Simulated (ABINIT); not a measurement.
ABINIT 10.0.3, DFT, PBE, plane waves, JTH v2.0 PBE PAW: MgSe (from the phase in space group 186, mp-1018040), 4 atoms. Basis and mesh were picked for this test and aren't claimed converged.

- cell: 4.22, 4.22, 6.82 Å; 90, 90, 120°
- task: scf
- ecut: 15 Ha
- pawecutdg: 30 Ha
- nband: 24
- k mesh (ngkpt): 6×6×4
- shiftk: 0×0×0
- nstep: 100
- tolvrs: 1e-09
- occopt: 7
- tsmear: 0.002 Ha
- prtwf: 0
- prtden: 0
- paral_kgb: 1
- ranks over k-points and spins (np_spkpt): 2
- ranks over bands (npband): 1
- ranks over FFT planes (npfft): 1
- bands a rank in one block (bandpp): 24
- wfoptalg: 114
- nline: 4 (default)
- kptopt: 1 (default)
- k-points after symmetry: 21
- bands: 24
- symmetry operations: 12

Settings of this run: diemac = 12, iscf = 12, iprcel = 0, dielng = 1.07748; 2 ranks.

```
iteration  deltaE (Ha)     residm      nres2
---------  -----------  ---------  ---------
1           -1.465E+02  2.579E-04  2.639E+00
2            2.507E-02  4.877E-05  3.226E-01
3           -2.201E-04  3.215E-05  7.098E-02
4           -3.137E-04  2.052E-05  1.651E-02
5           -1.428E-04  9.761E-06  4.119E-03
6           -5.911E-05  5.493E-06  1.115E-03
7           -2.394E-05  3.417E-06  3.281E-04
8           -9.655E-06  1.898E-06  1.044E-04
9           -3.894E-06  1.880E-06  3.553E-05
10          -1.573E-06  4.848E-07  1.276E-05
11          -6.361E-07  1.506E-06  4.765E-06
12          -2.576E-07  3.425E-06  1.830E-06
13          -1.044E-07  1.119E-06  7.168E-07
14          -4.234E-08  1.821E-05  2.844E-07
15          -1.718E-08  1.673E-06  1.138E-07
16          -6.976E-09  4.244E-05  4.586E-08
17          -2.838E-09  1.451E-06  1.855E-08
18          -1.153E-09  1.078E-05  7.532E-09
19          -4.681E-10  5.801E-07  3.065E-09
20          -1.942E-10  3.734E-06  1.249E-09
21          -7.569E-11  2.608E-07  5.100E-10
```

It converged after 21 SCF iterations.

**Question.** Which change of one setting makes this cycle converge in far fewer steps?

**Answer.** Several could match; the one computed here: iscf = 14 (11 SCF iterations), all else kept. The other changes of this size gave: iscf = 13 (12). The first change moves the result by: energy under 0.001 meV/atom, forces (largest component) under 0.001 meV/Å, pressure under 0.001 GPa. Counts are of single runs.
